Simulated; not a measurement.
# A computed series for ScBi: pressure series

Base system: ScBi in the rock salt structure (space group Fm-3m, No. 225; a = 6.010 Å; a cell from a computed database, its experimental status unchecked).

Cell and atoms are relaxed at each pressure.

Computed with r2SCAN (PAW; 500 eV plane waves; no spin-orbit coupling).

```csv
pressure (GPa),volume per atom (Å³/atom)
-1,27.599
0,27.141
0.9,26.780
2.1,26.315
4.5,25.502
9,24.256
15,22.957
22.5,?
30,20.690
```

Fit the third-order Birch–Murnaghan form P(V) = (3B₀/2)[(V₀/V)^(7/3) − (V₀/V)^(5/3)]·[1 + (3/4)(B₀′ − 4)((V₀/V)^(2/3) − 1)] (squares taken in P) to the rows shown and predict the withheld row.

Least squares on the printed values gives V₀ = 27.147 Å³/atom, B₀ = 63.6 GPa, B₀′ = 4.0; this predicts 21.693 Å³/atom, and the run gives 21.695 Å³/atom, 0.002 higher.

Load acts through the strain it causes; cell and atoms are relaxed under it. Stability against distortions was not tested. Competing high-pressure phases were not computed. All final runs are without spin polarisation.
